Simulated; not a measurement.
We consider HfO2 (Pnma, No. 62, 12 atoms in the cell; start mp-741; a measured phase of this formula has another space group), described by PBEsol+SOC (PAW).

Run with plane-wave cutoff 520 eV, 6×8×4 k mesh (along the axes of the cell as run), Fermi–Dirac smearing 0.01 eV, PAW data made under PBE.

Cell (relaxed with PBEsol):

```
HfO2
1.0
    5.52653     0.00000     0.00000
    0.00000     3.29380     0.00000
    0.00000     0.00000     6.45333
Hf O
4 8
Direct
  0.75314   0.25000   0.11125
  0.24686   0.75000   0.88875
  0.74686   0.75000   0.61125
  0.25314   0.25000   0.38875
  0.97647   0.75000   0.33948
  0.02353   0.25000   0.66052
  0.52353   0.25000   0.83948
  0.47647   0.75000   0.16052
  0.85966   0.75000   0.92541
  0.14034   0.25000   0.07459
  0.64034   0.25000   0.42541
  0.35966   0.75000   0.57459
```

**Question.** Predict the band gap.

**Answer.** 
- band gap: 3.24 eV (on the SCF k mesh)

Note: cell and atoms aren't relaxed at this level (pressure -0.3 GPa).

The computed numbers hold no vibrational or temperature effects.

A start named mp-… is a Materials Project structure, which need not be a measured phase.
